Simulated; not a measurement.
Consider a 16-atom cell of In(P,As,Sb) started in the zinc blende structure, site fractions P 0.125, As 0.500, Sb 0.375, short-range order -0.26 among the nearest mixed sites (0 is random, a negative value favours unlike neighbours), space group I-4m2 at the end, an ordered arrangement that its symmetry holds. Its start:

```
CELL_PARAMETERS angstrom
      0.00000     6.32133     6.32133
      6.32113     0.00000     6.32133
      6.32113     6.32133     0.00000
ATOMIC_POSITIONS crystal
  In 0.01180 0.98547 0.98547
  In 0.98547 0.01180 0.51725
  In 0.98547 0.51725 0.01180
  In 0.98011 0.49874 0.49874
  In 0.51725 0.98547 0.98547
  In 0.49874 0.98011 0.52242
  In 0.49874 0.52242 0.98011
  In 0.52242 0.49874 0.49874
  Sb 0.12500 0.12500 0.12500
  As 0.13021 0.13021 0.61979
  As 0.13021 0.61979 0.13021
  Sb 0.12975 0.62025 0.62025
  Sb 0.62025 0.12975 0.12975
  As 0.61979 0.13021 0.61979
  As 0.61979 0.61979 0.13021
  P  0.62500 0.62500 0.62500
```

The mixing enthalpy is taken against the end members in the zinc blende type, relaxed in the same cell and mesh.

Levels used, each named beside its values: PBE (plane waves to 420 eV, PAW); HSE06 (plane waves to 420 eV, PAW). Geometries and values that name no level are of the first. Scalar-relativistic, without spin–orbit coupling; with elements this heavy it can move edges by tenths of an eV. Its k-point mesh 4×4×4, Fermi–Dirac width 0.01 eV. HSE06 ran on meshes of its own (3×3×3); its edges and gaps are taken over the mesh and over extra points off it, mostly where PBE has its edges.

| end member | weight | volume per atom (Å³) | PBE gap (eV) |
|---|---|---|---|
| InP | 0.125 | 26.46 | 0.44 |
| InAs | 0.500 | 29.65 | 0.00 |
| InSb | 0.375 | 36.43 | 0.00 |

**Question.** Predict the alloy's volume, bond lengths, mixing enthalpy and gap.

**Answer.** 
* **volume per atom**: 31.72 Å³
* **As–In bonds (within 1.22 times the sum of covalent radii)**: 2.707 Å on average, from 2.682 to 2.732 (16)
* **In–Sb bonds (within 1.22 times the sum of covalent radii)**: 2.820 Å on average, from 2.808 to 2.839 (12)
* **In–P bonds (within 1.22 times the sum of covalent radii)**: 2.655 Å on average, from 2.655 to 2.655 (4)
* **mixing enthalpy per site of the mixed sublattice**: 60 meV
* **departure of the mean lattice parameter from Vegard's line**: under 0.15 %, inside the noise of the relaxations
* **PBE gap over the mesh and listed points off it**: closed or nearly so
* **HSE06 gap (3×3×3 mesh)**: closed
